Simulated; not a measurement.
A structure of (Ga,Sc)2O3 alloy cell Ga3ScO6 (beta-gallia start) off equilibrium:

```
CELL_PARAMETERS angstrom
     -0.00361    -6.27545    -0.00231
      6.30482    -1.56522    -0.00970
     -1.42802     3.13905     5.81930
ATOMIC_POSITIONS crystal
  Ga 0.16633 0.68751 0.68627
  Ga 0.67871 0.68191 0.69167
  Ga 0.83168 0.31958 0.31494
  Sc 0.32672 0.32069 0.31468
  Ga 0.65010 0.81305 0.20519
  Ga 0.14612 0.81902 0.20398
  Sc 0.35313 0.18040 0.79275
  Ga 0.85003 0.17651 0.79155
  O  0.11283 0.00270 0.74803
  O  0.63038 0.99776 0.73902
  O  0.87911 0.98973 0.25487
  O  0.38083 0.98000 0.24872
  O  0.80431 0.65381 0.43571
  O  0.30323 0.66762 0.44175
  O  0.17854 0.35839 0.55592
  O  0.70321 0.35086 0.57516
  O  0.96074 0.32149 0.09911
  O  0.49048 0.33012 0.11793
  O  0.03003 0.66923 0.89361
  O  0.52349 0.67961 0.88917
```

Computed with PBE (plane waves to 420 eV, PAW). Spin–orbit coupling is left out. Its k-point mesh 4×4×4, Fermi–Dirac width 0.01 eV.

Q: What forces act on the atoms (eV/Å, in the order given), and what is the pressure?

A: 
```csv
atom,Fx,Fy,Fz
Ga1,-0.031,-0.051,-0.058
Ga2,-0.095,0.037,-0.075
Ga3,-0.026,0.037,0.020
Sc4,-0.105,-0.093,-0.233
Ga5,0.133,-0.021,-0.043
Ga6,0.066,0.009,0.034
Sc7,-0.201,0.000,-0.054
Ga8,-0.012,0.014,-0.011
O9,0.215,-0.163,0.003
O10,0.199,0.178,-0.043
O11,-0.024,0.001,0.044
O12,0.073,0.011,0.107
O13,-0.164,-0.017,0.029
O14,-0.024,0.032,0.067
O15,-0.044,-0.022,0.129
O16,0.009,-0.009,0.075
O17,0.084,-0.080,0.098
O18,0.037,0.125,0.002
O19,-0.058,-0.003,-0.006
O20,-0.034,0.014,-0.085
```

Pressure: 0.31 GPa.
